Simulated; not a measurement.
Short convergence ladders for a (001) slab of NaCl (cut from a parent of space group no. 225; 8 atoms in the cell)

```
NaCl
1.0
    4.00005     0.00000     0.00000
   -4.00005     4.00005     0.00000
    0.00000     0.00000    22.48541
Cl Na
4 4
Direct
  0.00000   0.50000   0.43711
  0.00000   0.00000   0.31131
  0.00000   0.50000   0.68869
  0.00000   0.00000   0.56289
  0.00000   0.00000   0.43711
  0.00000   0.50000   0.31131
  0.00000   0.00000   0.68869
  0.00000   0.50000   0.56289
```

Base method: PBE (plane waves, PAW).

Base settings: basis.ecutwfc = 420 eV; kpoints.mp_grid.grid = 8 8 1; hamiltonian.xc = pbe; hamiltonian.pseudopotentials = {kind: paw} (the program's default PAW files); scf.occupations.method = fermi_dirac; scf.occupations.width = 0.01 eV.

The count of work is k-points × plane waves × bands × iterations; it is no time. 

**The vacuum**

The mesh stays at the base's, so the ladder's end is converged at best in this setting alone.

Only quantities that move along the ladder and can be compared are tabulated.

```tsv
vacuum between outermost atoms (Å)	free energy less the last step's (meV/atom)	largest difference of a force vector from the last step's (eV/Å)	gap on the mesh (eV)	count of work / last
3.0	-35.55	0.220	5.008	0.30
4.0	-11.06	0.098	4.730	0.32
5.0	-2.58	0.022	4.621	0.35
6.0	-0.58	0.005	4.623	0.38
7.0	-0.12	0.001	4.681	0.40
8.0	-0.02	0.000	4.752	0.43
10.0	0.00	0.000	4.844	0.48
12.0	0.00	0.000	4.877	0.53
14.0	0.00	0.000	4.887	0.59
17.0	0.00	0.000	4.891	0.66
20.0	0.00	0.000	4.891	0.74
25.0	0.00	0.000	4.891	0.87
30.0	0.00	0.000	4.891	1.0
```

Smallest vacuum between outermost atoms (Å) that holds the free energy within 2 meV/atom of the last step, with all finer ones: 6.0, at 0.38 of the last step's count of work; the step before is off by 2.6 meV/atom.

Smallest vacuum between outermost atoms (Å) that holds the forces within 0.01 eV/Å of the last step, with all finer ones: 6.0, at 0.38 of the last step's count of work; the step before is off by 0.022 eV/Å.

Smallest vacuum between outermost atoms (Å) that holds the gap on the mesh within 0.01 eV of the last step, with all finer ones: 14.0; the step before is off by 0.014 eV.

**The plane-wave cutoff**

The mesh stays at the base's, so the ladder's end is converged at best in this setting alone.

Only quantities that move along the ladder and can be compared are tabulated.

| basis.ecutwfc | free energy less the last step's (meV/atom) | largest difference of a force vector from the last step's (eV/Å) | gap on the mesh (eV) | count of work / last |
|---|---|---|---|---|
| 210 eV | 1128.70 | 0.011 | 4.863 | 0.13 |
| 250 eV | 241.50 | 0.010 | 4.874 | 0.16 |
| 295 eV | 35.63 | 0.004 | 4.885 | 0.18 |
| 355 eV | 1.67 | 0.000 | 4.887 | 0.27 |
| 420 eV | 0.43 | 0.000 | 4.887 | 0.30 |
| 505 eV | 0.14 | 0.000 | 4.887 | 0.40 |
| 630 eV | 0.03 | 0.000 | 4.887 | 0.65 |
| 840 eV | 0.00 | 0.000 | 4.887 | 1.0 |

Coarsest basis.ecutwfc that holds the gap on the mesh within 0.02 eV of the last step, with all finer ones: 250 eV, at 0.16 of the last step's count of work; the step before is off by 0.025 eV.

Coarsest basis.ecutwfc that holds the free energy within 0.5 meV/atom of the last step, with all finer ones: 420 eV, at 0.30 of the last step's count of work; the step before is off by 1.7 meV/atom.

Coarsest basis.ecutwfc that holds the forces within 0.005 eV/Å of the last step, with all finer ones: 295 eV, at 0.18 of the last step's count of work; the step before is off by 0.010 eV/Å.

On the base run: the starting cell has typed, rounded lattice constants, without a prior relaxation at this level. The slab is cut from that crystal, and its faces are unrelaxed. Its lattice was rescaled by up to half a per cent. Spin polarisation is off, though cut faces can carry moments; a gap of a slab can lie between surface states.

Keys are those of the program.
